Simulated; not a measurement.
Base system: NaNbO3 in the cubic perovskite structure (space group Pm-3m, No. 221; a = 3.9442 Å; a model cell).

Structures relaxed with the program, PBEsol, PAW, cutoff 420 eV, without spin-orbit coupling.

Base:

Simulated powder pattern, Cu Kα1, λ = 1.54056 Å (kinematic, ideal powder, no thermal factors, no anomalous dispersion; the 10 strongest lines at most, above 2 %, up to 2θ = 90°):

```csv
2θ (°),I/Imax (%),hkl
22.52,93,(100)
32.07,100,(110)
45.98,46,(200)
51.79,35,(210)
57.16,38,(211)
67.06,26,(220)
71.73,16,(300)
76.28,16,(310)
85.14,8.5,(222)
89.52,7.7,(320)
```

After one change:

Simulated powder pattern, Cu Kα1, λ = 1.54056 Å (kinematic, ideal powder, no thermal factors, no anomalous dispersion; the 10 strongest lines at most, above 2 %, up to 2θ = 90°):

| 2θ (°) | I/Imax (%) |
|---|---|
| 22.43 | 87 |
| 31.93 | 100 |
| 45.79 | 46 |
| 51.56 | 33 |
| 56.91 | 39 |
| 66.76 | 26 |
| 71.40 | 15 |
| 75.92 | 17 |
| 84.72 | 8.7 |
| 89.07 | 6.9 |

Name the change that was made.
A. Na → H
B. Na → Mg
C. Na → K

B, Na → Mg. Its volume per atom is 12.42 Å³ against 12.27 Å³, and its space group is Pm-3m (No. 221).

The magnetic state is the one reached from the starting moments; the real material's order can differ, and small cells can't hold many antiferromagnetic ones. Stability against distortions was not tested. As relaxed here, MgNbO3 is a hypothetical phase, not in the database extracts checked. Seeded moments were not kept for Na → H. No Hubbard U is applied, and correlation can decide whether such a compound is a metal. Spin-polarised in the final run: NbHO3; the other runs are not. An odd electron count without spin: MgNbO3. Many cubic perovskites are stable only at high temperature; tilts and polar distortions were not tested. This is not the structure that KNbO3 has at room temperature and ambient pressure.
